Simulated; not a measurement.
The parent structure is BaLiF$_{3}$ in the cubic perovskite structure (space group Pm-3m, No. 221; a = 3.9585 Å; a cell from a computed database, its experimental status unchecked).

Now apply this change: cell and atoms relaxed at a pressure of 7.5 GPa.

Levels (PAW): PBEsol (420 eV, without spin-orbit coupling); PBEsol+SOC (420 eV, with spin-orbit coupling).

The geometry is relaxed with PBEsol.

| Item | Result |
|---|---|
| PBEsol gap character | direct at Γ |
| PBEsol valence-band top at Γ | 0.00, 0.00, 0.00 eV |
| PBEsol width of the top valence band | 0.61 eV |
| PBEsol lowest conduction level above the VBM at special points | Γ 6.71 eV; X 8.40 eV; R 8.41 eV; M 9.41 eV |

Problem. How does going to PBEsol+SOC change the gap character, valence-band top at Γ, width of the top valence band and lowest conduction level above the VBM at special points?

Solution. The gap character remains direct at Γ; the valence-band top at Γ (three highest Kramers pairs, from the VBM) changes from 0.00, 0.00, 0.00 eV to 0.00, 0.00, -0.19 eV; the width of the top valence band grows by 0.05 eV to 0.66 eV; the lowest conduction level above the VBM at special points becomes Γ 6.65 eV; X 8.33 eV; R 8.32 eV; M 9.35 eV (PBEsol: Γ 6.71 eV; X 8.40 eV; R 8.41 eV; M 9.41 eV). The threefold valence maximum splits by Δso ≈ 0.19 eV.

Single points use the geometry relaxed with PBEsol. The spin-orbit shifts are approximate. Load acts through the strain it causes; cell and atoms are relaxed under it. No phonon test of stability was made. Competing high-pressure phases were not computed. Many cubic perovskites are stable only at high temperature; tilts and polar distortions were not tested.
